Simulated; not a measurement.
Consider a (110) superlattice of 3 layers of MgSe and 11 of KF (both in the rock salt type), in-plane lattice that of KF; the cell holds Mg3Se3K11F11.

All values below come from PBE (plane waves to 420 eV, PAW). Scalar-relativistic, without spin–orbit coupling; PBE gaps are too small against experiment. Its k-point mesh 6×5×1, Fermi–Dirac width 0.01 eV.

Q: Predict its period and gap.

A: 
* **period**: 27.18 Å
* **in-plane lattice vector**: 3.833 Å
* **strain of bulk MgSe held on this lattice, in plane and along the normal**: -1.59 %, then +0.97 %
* **PBE gap of the superlattice over the mesh and listed points off it**: 1.22 eV
